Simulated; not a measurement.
A frame of ab initio MD of a melt of gallium oxide (Ga₃₆O₅₃) on one leg of its quench (2180 K at the leg's start), 945 fs into this leg, kinetic temperature 2172 K, at a set volume. The leg lasts 0.9 ps and starts with fresh velocities, so the frame isn't in equilibrium. It is a model cell: composition and starting density were chosen by hand, and all elements were melted together. Formal charges leave 2 electrons over.

```
Ga36O53
1.0
   10.45448     0.00000     0.00000
    0.00000    10.45448     0.00000
    0.00000     0.00000    10.45448
Ga O
36 53
Direct
  0.22336   0.95386   0.59873
  0.05582   0.88794   0.07726
  0.78072   0.74492   0.25106
  0.78397   0.20845   0.25057
  0.27030   0.74363   0.32821
  0.74485   0.49226   0.45797
  0.81949   0.06987   0.04490
  0.89221   0.37039   0.96188
  0.75471   0.67783   0.95656
  0.49548   0.51590   0.27636
  0.34819   0.63982   0.07419
  0.81593   0.15269   0.77796
  0.33500   0.34225   0.03153
  0.15063   0.36888   0.77234
  0.55418   0.87474   0.05897
  0.07730   0.68635   0.48494
  0.87947   0.98469   0.43437
  0.40458   0.20604   0.34815
  0.50789   0.07844   0.80857
  0.10522   0.16777   0.22824
  0.94775   0.93009   0.74472
  0.37597   0.17690   0.59551
  0.33429   0.03823   0.10933
  0.92741   0.59514   0.74270
  0.20188   0.72450   0.83177
  0.04469   0.20095   0.50733
  0.74405   0.76349   0.58190
  0.58066   0.20685   0.02360
  0.68393   0.17818   0.53926
  0.51705   0.60341   0.89759
  0.01251   0.42259   0.27622
  0.56871   0.96934   0.35551
  0.05333   0.63960   0.13111
  0.48416   0.81163   0.69301
  0.57251   0.42785   0.70034
  0.24667   0.40024   0.49617
  0.85182   0.68692   0.11201
  0.57842   0.90338   0.83032
  0.13040   0.32092   0.33159
  0.80431   0.52518   0.90013
  0.42898   0.15063   0.96310
  0.17932   0.79949   0.18593
  0.30053   0.22859   0.17618
  0.65663   0.03936   0.07202
  0.99016   0.59604   0.31515
  0.23279   0.35667   0.91395
  0.52793   0.14094   0.48644
  0.60692   0.86946   0.52513
  0.73456   0.08536   0.37972
  0.19449   0.54968   0.02512
  0.30089   0.82435   0.71610
  0.40920   0.65766   0.25013
  0.40573   0.03398   0.68427
  0.61694   0.23452   0.18444
  0.00277   0.43671   0.10568
  0.38348   0.88261   0.05261
  0.24069   0.59713   0.47974
  0.10111   0.58457   0.75130
  0.55080   0.62447   0.72759
  0.64970   0.85980   0.22261
  0.58873   0.71630   0.99420
  0.84721   0.37043   0.33416
  0.84917   0.79853   0.40219
  0.21310   0.86846   0.43249
  0.64502   0.59103   0.35646
  0.25371   0.20041   0.46836
  0.37185   0.33156   0.66050
  0.87647   0.02302   0.86895
  0.39603   0.39808   0.37326
  0.12276   0.34334   0.59791
  0.66369   0.37255   0.57069
  0.03845   0.78584   0.62089
  0.07099   0.02745   0.62905
  0.83495   0.97186   0.60917
  0.44871   0.48786   0.07596
  0.41329   0.02246   0.28495
  0.50275   0.40481   0.87464
  0.89479   0.93365   0.13486
  0.78790   0.75286   0.79047
  0.86130   0.20039   0.60173
  0.63108   0.17488   0.74055
  0.97334   0.32451   0.81651
  0.81101   0.58213   0.58871
  0.08287   0.83305   0.91369
  0.99177   0.08598   0.35623
  0.92770   0.19417   0.13907
  0.35502   0.67984   0.89300
  0.77474   0.22700   0.94939
  0.16370   0.04956   0.08699
```

Method: PBE, scalar-relativistic without spin-orbit coupling (plane waves to 420 eV, PAW). Sampling: the zone centre alone; Fermi-Dirac width 0.1 eV; no spin polarisation.

Problem. What forces act on the atoms?

Solution. 
```json
[
 {"atom": "Ga1", "Fx": "0.30", "Fy": "-3.12", "Fz": "0.22"},
 {"atom": "Ga2", "Fx": "0.53", "Fy": "2.41", "Fz": "0.46"},
 {"atom": "Ga3", "Fx": "-0.94", "Fy": "0.98", "Fz": "1.68"},
 {"atom": "Ga4", "Fx": "0.17", "Fy": "2.08", "Fz": "0.71"},
 {"atom": "Ga5", "Fx": "0.98", "Fy": "-0.31", "Fz": "0.85"},
 {"atom": "Ga6", "Fx": "0.68", "Fy": "-2.52", "Fz": "-1.27"},
 {"atom": "Ga7", "Fx": "3.34", "Fy": "-1.36", "Fz": "-0.89"},
 {"atom": "Ga8", "Fx": "0.79", "Fy": "0.93", "Fz": "1.65"},
 {"atom": "Ga9", "Fx": "2.15", "Fy": "1.50", "Fz": "-0.31"},
 {"atom": "Ga10", "Fx": "0.90", "Fy": "-2.05", "Fz": "0.46"},
 {"atom": "Ga11", "Fx": "-2.62", "Fy": "0.20", "Fz": "-0.30"},
 {"atom": "Ga12", "Fx": "-0.65", "Fy": "2.97", "Fz": "-1.62"},
 {"atom": "Ga13", "Fx": "2.47", "Fy": "0.24", "Fz": "2.55"},
 {"atom": "Ga14", "Fx": "-1.90", "Fy": "0.87", "Fz": "0.01"},
 {"atom": "Ga15", "Fx": "1.60", "Fy": "2.04", "Fz": "-0.17"},
 {"atom": "Ga16", "Fx": "0.13", "Fy": "0.09", "Fz": "0.09"},
 {"atom": "Ga17", "Fx": "-0.72", "Fy": "-2.60", "Fz": "1.12"},
 {"atom": "Ga18", "Fx": "-0.47", "Fy": "0.68", "Fz": "-2.04"},
 {"atom": "Ga19", "Fx": "1.09", "Fy": "-2.55", "Fz": "2.34"},
 {"atom": "Ga20", "Fx": "-0.51", "Fy": "-0.70", "Fz": "-2.00"},
 {"atom": "Ga21", "Fx": "1.45", "Fy": "-2.66", "Fz": "-1.95"},
 {"atom": "Ga22", "Fx": "0.83", "Fy": "0.26", "Fz": "0.17"},
 {"atom": "Ga23", "Fx": "0.51", "Fy": "0.78", "Fz": "0.30"},
 {"atom": "Ga24", "Fx": "-1.88", "Fy": "0.98", "Fz": "0.39"},
 {"atom": "Ga25", "Fx": "-1.52", "Fy": "-0.32", "Fz": "-0.86"},
 {"atom": "Ga26", "Fx": "-0.74", "Fy": "-1.03", "Fz": "1.33"},
 {"atom": "Ga27", "Fx": "1.16", "Fy": "1.18", "Fz": "0.31"},
 {"atom": "Ga28", "Fx": "2.33", "Fy": "0.39", "Fz": "-0.74"},
 {"atom": "Ga29", "Fx": "2.50", "Fy": "1.48", "Fz": "2.21"},
 {"atom": "Ga30", "Fx": "-2.53", "Fy": "-4.65", "Fz": "-2.41"},
 {"atom": "Ga31", "Fx": "-3.25", "Fy": "1.39", "Fz": "-0.37"},
 {"atom": "Ga32", "Fx": "1.27", "Fy": "-1.06", "Fz": "0.44"},
 {"atom": "Ga33", "Fx": "0.30", "Fy": "-2.62", "Fz": "-0.48"},
 {"atom": "Ga34", "Fx": "0.56", "Fy": "0.54", "Fz": "1.15"},
 {"atom": "Ga35", "Fx": "-3.11", "Fy": "-0.04", "Fz": "2.69"},
 {"atom": "Ga36", "Fx": "2.87", "Fy": "1.73", "Fz": "-1.56"},
 {"atom": "O37", "Fx": "1.24", "Fy": "-1.18", "Fz": "-2.07"},
 {"atom": "O38", "Fx": "-1.59", "Fy": "1.04", "Fz": "-0.58"},
 {"atom": "O39", "Fx": "0.04", "Fy": "-1.25", "Fz": "1.09"},
 {"atom": "O40", "Fx": "1.32", "Fy": "-1.98", "Fz": "-1.14"},
 {"atom": "O41", "Fx": "-0.61", "Fy": "-0.27", "Fz": "-0.26"},
 {"atom": "O42", "Fx": "-1.63", "Fy": "-1.82", "Fz": "-0.83"},
 {"atom": "O43", "Fx": "0.94", "Fy": "-0.27", "Fz": "0.04"},
 {"atom": "O44", "Fx": "-2.85", "Fy": "-1.22", "Fz": "-1.50"},
 {"atom": "O45", "Fx": "1.64", "Fy": "1.21", "Fz": "0.70"},
 {"atom": "O46", "Fx": "-2.14", "Fy": "-0.86", "Fz": "-2.61"},
 {"atom": "O47", "Fx": "-2.82", "Fy": "0.00", "Fz": "-1.60"},
 {"atom": "O48", "Fx": "-1.55", "Fy": "-0.87", "Fz": "0.47"},
 {"atom": "O49", "Fx": "-0.33", "Fy": "-0.24", "Fz": "-0.42"},
 {"atom": "O50", "Fx": "-0.73", "Fy": "3.26", "Fz": "2.77"},
 {"atom": "O51", "Fx": "-0.16", "Fy": "0.48", "Fz": "-1.74"},
 {"atom": "O52", "Fx": "-2.22", "Fy": "3.06", "Fz": "-0.60"},
 {"atom": "O53", "Fx": "-2.77", "Fy": "-0.77", "Fz": "-1.87"},
 {"atom": "O54", "Fx": "0.20", "Fy": "2.23", "Fz": "2.93"},
 {"atom": "O55", "Fx": "-1.41", "Fy": "0.53", "Fz": "-1.86"},
 {"atom": "O56", "Fx": "0.33", "Fy": "-0.36", "Fz": "0.13"},
 {"atom": "O57", "Fx": "-1.26", "Fy": "-0.20", "Fz": "-0.94"},
 {"atom": "O58", "Fx": "0.42", "Fy": "-1.31", "Fz": "0.65"},
 {"atom": "O59", "Fx": "0.25", "Fy": "0.02", "Fz": "-1.97"},
 {"atom": "O60", "Fx": "-1.77", "Fy": "-0.16", "Fz": "0.74"},
 {"atom": "O61", "Fx": "1.88", "Fy": "0.02", "Fz": "2.38"},
 {"atom": "O62", "Fx": "-1.44", "Fy": "-0.44", "Fz": "1.20"},
 {"atom": "O63", "Fx": "0.20", "Fy": "1.04", "Fz": "1.29"},
 {"atom": "O64", "Fx": "0.05", "Fy": "0.31", "Fz": "1.08"},
 {"atom": "O65", "Fx": "-0.22", "Fy": "-0.13", "Fz": "-1.12"},
 {"atom": "O66", "Fx": "1.21", "Fy": "-1.99", "Fz": "-0.46"},
 {"atom": "O67", "Fx": "0.16", "Fy": "2.31", "Fz": "-0.33"},
 {"atom": "O68", "Fx": "0.50", "Fy": "-0.43", "Fz": "1.17"},
 {"atom": "O69", "Fx": "0.71", "Fy": "-0.96", "Fz": "-0.09"},
 {"atom": "O70", "Fx": "-2.31", "Fy": "-0.12", "Fz": "0.80"},
 {"atom": "O71", "Fx": "0.43", "Fy": "-0.51", "Fz": "-1.80"},
 {"atom": "O72", "Fx": "-1.08", "Fy": "-0.38", "Fz": "0.64"},
 {"atom": "O73", "Fx": "0.70", "Fy": "2.03", "Fz": "0.17"},
 {"atom": "O74", "Fx": "-1.13", "Fy": "-2.11", "Fz": "-0.34"},
 {"atom": "O75", "Fx": "0.43", "Fy": "-0.62", "Fz": "2.40"},
 {"atom": "O76", "Fx": "0.39", "Fy": "1.07", "Fz": "0.24"},
 {"atom": "O77", "Fx": "2.35", "Fy": "1.31", "Fz": "-1.64"},
 {"atom": "O78", "Fx": "1.10", "Fy": "-0.45", "Fz": "-0.12"},
 {"atom": "O79", "Fx": "2.31", "Fy": "-0.36", "Fz": "-0.98"},
 {"atom": "O80", "Fx": "-0.16", "Fy": "0.69", "Fz": "-0.43"},
 {"atom": "O81", "Fx": "1.88", "Fy": "0.73", "Fz": "-1.31"},
 {"atom": "O82", "Fx": "0.67", "Fy": "0.00", "Fz": "-0.57"},
 {"atom": "O83", "Fx": "1.09", "Fy": "1.87", "Fz": "1.01"},
 {"atom": "O84", "Fx": "-0.29", "Fy": "-0.51", "Fz": "-1.17"},
 {"atom": "O85", "Fx": "2.20", "Fy": "1.83", "Fz": "1.02"},
 {"atom": "O86", "Fx": "-0.25", "Fy": "0.11", "Fz": "0.50"},
 {"atom": "O87", "Fx": "1.54", "Fy": "-0.56", "Fz": "1.59"},
 {"atom": "O88", "Fx": "-1.26", "Fy": "1.13", "Fz": "0.04"},
 {"atom": "O89", "Fx": "-2.27", "Fy": "-0.10", "Fz": "1.17"}
]
```
(forces in eV/Å)
